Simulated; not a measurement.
Base system: SnSe in the rock salt structure (space group Fm-3m, No. 225; a = 6.0604 Å). Axes: x, y, z lie along the cube axes.

Level of theory: PBE, PAW, 420 eV (scalar-relativistic without spin-orbit coupling), earlier PAW set.

Before the change:

The shortest interatomic distance is 5.726 bohr. The pressure is 0.0 GPa.

The change: strain tensor (xx, yy, zz, yz, xz, xy) = (+0.17, +2.69, −1.75, −0.30, −2.09, −0.11) %, atoms relaxed at fixed cell.

**Question.** How does this affect the energy relative to the base?

**Answer.** The energy increases by 13 meV/atom.

**Question.** How does this affect the shortest interatomic distance?

**Answer.** The shortest interatomic distance shrinks by 0.099 bohr (5.726 bohr → 5.627 bohr).

**Question.** Predict the new pressure.

**Answer.** The pressure (mean of the normal stresses, compression positive) goes from zero to -0.3 GPa.

Stability against distortions was not tested. All final runs are without spin polarisation. Gaps under 0.05 eV, about the width of the smearing, are given as zero.
